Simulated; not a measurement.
# Response to strain in Al2Au

The parent structure is Al₂Au (space group Fm-3m, No. 225; a = 6.061 Å; relaxed with 0.1 eV smearing). Axes: x, y, z lie along the cube axes.

Strains are applied to the cell and any free atomic positions relax; under biaxial strain the out-of-plane vector relaxes too.

Method: plane-wave PAW DFT at the PBE level (unnamed code 420 eV), no spin-orbit coupling.

Candidates:
(a) biaxial strain −2.50 %, plane normal [001], relaxed out of plane
(b) biaxial strain +1.00 %, plane normal [001], relaxed out of plane
(c) biaxial strain −2.00 %, plane normal [001], relaxed out of plane
(d) biaxial strain +3.00 %, plane normal [001], relaxed out of plane

Q: Order them by out-of-plane strain, lowest first.

A: (d) biaxial strain +3.00 %, plane normal [001], relaxed out of plane (-3.35 %), (b) biaxial strain +1.00 %, plane normal [001], relaxed out of plane (-1.20 %), (c) biaxial strain −2.00 %, plane normal [001], relaxed out of plane (+2.69 %), (a) biaxial strain −2.50 %, plane normal [001], relaxed out of plane (+3.43 %)

Whether these cells are dynamically stable was not tested.
